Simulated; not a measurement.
**Rh: response to strain**

The reference is Rh in the fcc (Cu type) structure (space group Fm-3m, No. 225; a = 3.832 Å; relaxed with 0.1 eV smearing). Axes: x, y, z lie along the cube axes.

Strains are applied to the cell and any free atomic positions relax.

Computed with an electronic-structure code, PBE, PAW, cutoff 420 eV, no spin-orbit coupling.

Candidates:
(a) tensor shear ε_xy = +1.71 %
(b) tensor shear ε_xy = +1.43 %
(c) tensor shear ε_xy = +2.00 %
(d) tensor shear ε_xy = +0.29 %

Notes on the quantities. energy relative to the base: free energy F.

Task: Order them by energy relative to the base, highest first.

Result: (c) tensor shear ε_xy = +2.00 % (+13 meV/atom), (a) tensor shear ε_xy = +1.71 % (+9.3 meV/atom), (b) tensor shear ε_xy = +1.43 % (+6.5 meV/atom), (d) tensor shear ε_xy = +0.29 % (+0.3 meV/atom)

Whether these cells are dynamically stable was not tested. The final runs are not spin-polarised.
